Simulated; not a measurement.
Subject: the strain energy of HfO2, cell A over cell B. The value is E(A) − E(B), in meV per atom.

A: HfO2 (P2₁/c), 12 atoms in the cell, strained: lattice held at the given values, k-point mesh 6×6×6 on the run's own vectors.
```yaml
crystal:
  lattice:
    - [5.11201, 0.00000, 0.00000]
    - [0.00000, 5.16867, 0.00000]
    - [-0.87923, 0.00000, 5.22116]
  atoms:
    - { symbol: Hf, position: [0.27693, 0.45799, 0.70800] }
    - { symbol: Hf, position: [0.72307, 0.54201, 0.29200] }
    - { symbol: Hf, position: [0.72307, 0.95799, 0.79200] }
    - { symbol: Hf, position: [0.27693, 0.04201, 0.20800] }
    - { symbol: O, position: [0.44607, 0.74186, 0.98020] }
    - { symbol: O, position: [0.55393, 0.25814, 0.01980] }
    - { symbol: O, position: [0.55393, 0.24186, 0.51980] }
    - { symbol: O, position: [0.44607, 0.75814, 0.48020] }
    - { symbol: O, position: [0.07190, 0.33778, 0.34013] }
    - { symbol: O, position: [0.92810, 0.66222, 0.65987] }
    - { symbol: O, position: [0.92810, 0.83778, 0.15987] }
    - { symbol: O, position: [0.07190, 0.16222, 0.84013] }
```

B: HfO2 (P2₁/c), 12 atoms in the cell, k-point mesh 8×8×8 on the run's own vectors.
```
HfO2
1.0
    5.16079     0.00000    -0.00470
    0.00000     5.21227     0.00000
   -0.89243     0.00000     5.27670
Hf O
4 8
Direct
  0.27575   0.45714   0.70842
  0.72425   0.54286   0.29158
  0.72425   0.95714   0.79158
  0.27575   0.04286   0.20842
  0.44914   0.74279   0.97673
  0.55086   0.25721   0.02327
  0.55086   0.24279   0.52327
  0.44914   0.75721   0.47673
  0.06716   0.32870   0.34841
  0.93284   0.67130   0.65159
  0.93284   0.82870   0.15159
  0.06716   0.17130   0.84841
```

Computed with an electronic-structure code (plane waves, PAW), the program's default PAW set, cutoff 420 eV, 500 eV for r2SCAN. The structures are at rest with PBE, within the held lattices; other levels are single points on them. HSE06 runs on coarser k-point meshes, mended by the PBE difference between the two meshes. Neutral cells; Fermi-Dirac smearing of at most 0.05 eV in the solids, energies taken to zero width. The lattices are those relaxed with PBE or held as stated, so at other levels the solids can be strained, which adds to the spread. A dispersion term (D3(BJ), or D4 for r2SCAN) was computed beside these levels and is taken off wherever the name lacks it. No zero-point or thermal terms. Cells are local rest points, mostly with their start's symmetry. The runs are scalar-relativistic, without spin-orbit coupling.

Levels: PBE, LDA, RPBE, r2SCAN, HSE06, HSE06+D3(BJ).

Do the levels agree on which is lower?

HfO2 (P2₁/c) (B): PBE (6), RPBE (15); HfO2 (P2₁/c) (A): LDA (-19), r2SCAN (-4), HSE06 (-4), HSE06+D3(BJ) (-12) (values in meV/atom; within 2 meV/atom of zero counts as too close to call). The levels span 34 meV/atom, from LDA (-19) to RPBE (15). They disagree on the sign.

The program is an electronic-structure code.
